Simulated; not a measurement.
# N on the (111) surface of silicon (2x2 Si adatom at T4; a constructed slab, bottom: 4 H on 4 bottom sites), one in a cell of 52 Å², started at the site 'bridge Si-Si (span 4.5 Å)'

Method: PBE (plane waves to 420 eV, PAW).

Slab: 38 atoms, 12.9 Å thick at the start with caps and adatoms under the adsorbate (thin: gaps and levels are the slab's own); k 3x3x1, smearing 0.01 eV, dipole-corrected; 20 atoms held, the rest relaxed; symmetry of the start imposed; spin-polarised, ending with about 1.0 μB a cell; orders that need a larger cell were not tried, no spin-orbit, no U, no dispersion correction. At the end it is bonded to 2 Si. In PBE this state lies 0.07 eV over the lowest of the starts that converged ('over Si at depth 1.3 Å').

```json
{
  "energy of the end state, in which the adsorbate broke or entered a bond of the host, against ½ N2(g)": "-0.13 eV",
  "gap of the slab on its k-mesh": "0.35 eV",
  "highest filled level below the top vacuum level": "5.04 eV",
  "change of the step from the bottom to the top vacuum level, against the clean slab": "0.19 eV",
  "energy released by relaxation": "4.61 eV",
  "height of the binding atom over the mean of the host atoms within 0.3 Å of the top one": "0.136 Å",
  "magnetic moment of the cell": "1.00 μB",
  "largest move of a host atom": "2.00 Å",
  "caution": "the host itself rearranges in this cell, so the energy holds part of a reconstruction",
  "note": "in the relaxation the adsorbate left its starting site by 1.4 Å",
  "cost": "around 50 core-minutes (rough)"
}
```

A negative adsorption energy means that the adsorbate is more stable on the surface than in its reference.
